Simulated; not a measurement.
Structures of equal composition on the (111) surface of germanium: Ga on one of 1 atoms of the third shell, Cl on every dangling bond; Ga on one of 1 atoms under the surface, Cl on every dangling bond. The slabs share one bottom face, and each structure is named by its start. These are constructed structures in small cells; real faces may alloy, dewet or reconstruct in larger ones, and not all known structures of the face are among them. Slabs of about 15 Å with all that they carry, Fermi-Dirac smearing of 0.025 eV. Bottom of the slabs: built like the top, H on every dangling bond, free. Relaxed from the named starts with such symmetry as they have, on meshes of like density; energies extrapolated to zero smearing; no spin-orbit coupling, no U. Spin-polarised runs, if any, are marked in brackets, and their order is one that fits the cell; the others ran without spin.

Computed with PBE (plane waves to 420 eV, PAW).

**Question.** Rank these by energy per 1x1 cell (lowest first), as PBE gives it.

**Answer.** Ga on one of 1 atoms under the surface, Cl on every dangling bond (0.000 eV [spin start, no net moment], no gap over 0.04 eV on the mesh), Ga on one of 1 atoms of the third shell, Cl on every dangling bond (0.033 eV [spin start, no net moment], no gap over 0.04 eV on the mesh)
